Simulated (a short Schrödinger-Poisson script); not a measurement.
From a short Schrödinger-Poisson script (our own, NumPy): 1D Poisson equation in equilibrium, electrons quantum, Hartree (BenDaniel-Duke, 12 states a valley, the channel's in-plane mass for all, wave functions ending at the dielectric), parabolic valleys, classical holes, full ionisation, no traps, pinning or gate leakage.

Stack: symmetric double-gate stack, ZrO2 on p-type Si(111), at 300 K.

From the gate side: 10 nm ZrO2; 20 nm Si, acceptors 2e17 cm⁻³; 10 nm ZrO2.

The device is made up for the run: typed textbook-type constants, with dimensions and the other settings drawn at random. ZrO2: permittivity 25, conduction-band edge (eV) 1.45, gap (eV) 5.7, electron mass (mₑ) 0.3. Si: permittivity 11.7, conduction-band edge (eV) 0, gap (eV) 1.124, Nv at 300 K (cm⁻³) 3.1e19.

Channel valleys (confinement mass, in-plane density-of-states mass, number): Δ6 0.258, 0.358, 6. At the gates, both at one voltage, the conduction-band edge of layer 1 lies 1.87 eV − eVg above the Fermi level of the channel. Gaps are held at their typed values at every temperature. Mesh 0.03 nm at interfaces.

Q: Give the capacitance of both gates at Vg = 1.1 V (μF/cm²); the lowest subband against the Fermi level at Vg = 1.1 V (meV); the gate voltage at 1e11 electrons/cm² (V).

A: capacitance of both gates at Vg = 1.1 V (μF/cm²): 3.19; lowest subband against the Fermi level at Vg = 1.1 V (meV): 32.5; gate voltage at 1e11 electrons/cm² (V): 0.30.
